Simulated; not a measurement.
**Refining one setting for SiF4 (I-43m, 5 atoms in the cell)**

```yaml
crystal:
  lattice:
    - [-2.61171, 2.61171, 2.61171]
    - [2.61171, -2.61171, 2.61171]
    - [2.61171, 2.61171, -2.61171]
  atoms:
    - { symbol: Si, position: [0.00000, 0.00000, 0.00000] }
    - { symbol: F, position: [0.00000, 0.65750, 0.00000] }
    - { symbol: F, position: [0.34250, 0.34250, 0.34250] }
    - { symbol: F, position: [0.65750, 0.00000, 0.00000] }
    - { symbol: F, position: [0.00000, 0.00000, 0.65750] }
```

Method: HSE06, default PAW files made with PBE (plane waves).

The starting cell comes from a database of computed structures (which also holds hypothetical and non-ambient phases and stackings), without a prior relaxation at this level. Its lattice was rescaled by a random factor within 2.5 % of one. In the base run, with a pressure of about 4 GPa the cell is away from its equilibrium volume at this level. The program's pressure includes its estimate of the finite-basis (Pulay) stress.

Held fixed: basis.ecutwfc = 420 eV; hamiltonian.xc = hse06; hamiltonian.pseudopotentials = {kind: paw} (the program's default PAW files); scf.occupations.method = fixed.

ΔF is the free energy per atom less that of the last row (7 7 7).

The series runs over kpoints.mp_grid.grid = 3 3 3; 4 4 4; 5 5 5; 6 6 6; 7 7 7.

Question: From which setting on does the gap on the mesh stay within 0.05 eV of the last one?

Answer: From kpoints.mp_grid.grid = 4 4 4 on; the one before it is off by 0.097 eV.

```
kpoints.mp_grid.grid  ΔF (meV/atom)  pressure (GPa)  largest force (eV/Å)  gap on the mesh (eV)  k-points
--------------------  -------------  --------------  --------------------  --------------------  --------
3 3 3                          0.10            3.58                 0.325                10.566         4
4 4 4                          0.00            3.58                 0.325                10.447         8
5 5 5                         -0.01            3.58                 0.325                10.490        10
6 6 6                          0.00            3.58                 0.325                10.447        16
7 7 7                          0.00            3.58                 0.325                10.469        20
```

The gap is read on the k-point mesh of the run and can differ from the gap over the whole zone at this level.

Keys are those of the program.
